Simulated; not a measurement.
**GaAgSe2: Ga → Ru**

The reference is GaAgSe2 in the chalcopyrite structure (space group I-42d, No. 122; a = 5.917 Å, c = 11.103 Å).

Now apply this change: every Ga is replaced by Ru; the structure is relaxed again.

Level of theory: PBEsol, no SOC. Γ-centred 11×11×11 mesh, Fermi–Dirac width 0.05 eV, for the changed cell.

Density: 6.67 g/cm³ (base 5.73 g/cm³)
c/a ratio: 1.892 (base 1.877)
Space group: I-42d (No. 122) (base I-42d (No. 122))
Shortest interatomic distance: 2.344 Å (base 2.426 Å)
Band gap: zero (base 0.23 eV)

Whether these cells are dynamically stable was not tested. As relaxed here, AgRuSe2 is a hypothetical phase, not in the database extracts checked. All final runs are without spin polarisation. AgRuSe2 has a high density of states at the Fermi level and may be magnetic at this level. The zero or small gap of GaAgSe2 can change with the level of theory.
